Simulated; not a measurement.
```
CELL_PARAMETERS angstrom
     -0.00197     4.34868     4.34240
      4.31816     0.02856     4.31177
      4.34672     4.34672     0.00000
ATOMIC_POSITIONS crystal
  Al 0.99884 0.00013 0.00049
  Al 0.99884 0.00013 0.50053
  Al 0.99706 0.50442 0.99926
  Ta 0.01433 0.48199 0.50184
  Al 0.49710 0.00389 0.99950
  Al 0.50467 0.00051 0.49741
  Ta 0.49569 0.49556 0.00326
  Ta 0.49569 0.49556 0.50549
  C  0.24800 0.24865 0.25055
  C  0.24800 0.24865 0.75280
  C  0.24606 0.75314 0.25040
  C  0.24947 0.75555 0.74749
  C  0.75725 0.24680 0.24797
  C  0.75083 0.24522 0.75197
  N  0.74907 0.75990 0.24068
  N  0.74907 0.75990 0.75034
```

All values below come from PBE (plane waves to 420 eV, PAW). Scalar-relativistic, without spin–orbit coupling; the runs are not spin-polarised. Its k-point mesh 6×6×6, Fermi–Dirac width 0.05 eV.

Question: Give the composition and order of this alloy cell, and its volume and bond lengths.

Answer: A 16-atom cell of (Ta,Al)(N,C) started in the rock salt structure, site fractions Ta 0.375, Al 0.625, N 0.250, C 0.750, short-range order in the first shell -0.07 on the metal sites and -0.11 on the non-metal sites (0 is random, a negative value favours unlike neighbours), space group Cm at the end.
* **volume per atom**: 10.16 Å³
* **Al–C bonds**: 2.159 Å on average, from 2.142 to 2.183 (22)
* **C–Ta bonds**: 2.164 Å on average, from 2.102 to 2.195 (14)
* **Al–N bonds**: 2.142 Å on average, from 2.121 to 2.156 (8)
* **N–Ta bonds**: 2.261 Å on average, from 2.240 to 2.282 (4)
* **structure type**: still a distorted rock salt, with six metal–non-metal bonds at each atom
